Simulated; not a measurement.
FeO, response to strain

Take FeO in the rock salt structure (space group Fm-3m, No. 225; a = 4.311 Å; ferromagnetic; relaxed with 0.1 eV smearing) as the base.

Strains are applied to the cell and any free atomic positions relax.

Calculations: PBE, no spin-orbit coupling.

| isotropic strain (%) | pressure (GPa) |
|---|---|
| -3.68 | 25.1 |
| -0.86 | 5.0 |
| 0 | 0.0 |
| 0.6 | ? |
| 5.87 | -21.2 |

Q: Fit P = P₀ − Bδ + Cδ² with δ = (1 + ε)³ − 1 to the rows shown and predict the withheld row.

A: Least squares on the printed values gives P₀ = -0.1 GPa, B = 192 GPa, C = 421 GPa (largest residual 0.1 GPa); this predicts -3.4 GPa, and the run gives -3.1 GPa, 0.3 higher.

Whether these cells are dynamically stable was not tested. No Hubbard U is applied and the magnetic state is the run's own (FeO ferromagnetic); other magnetic orders, which need larger cells, were not tried and can change the gap. In its common phase, real FeO is an antiferromagnetic insulator at low temperature.
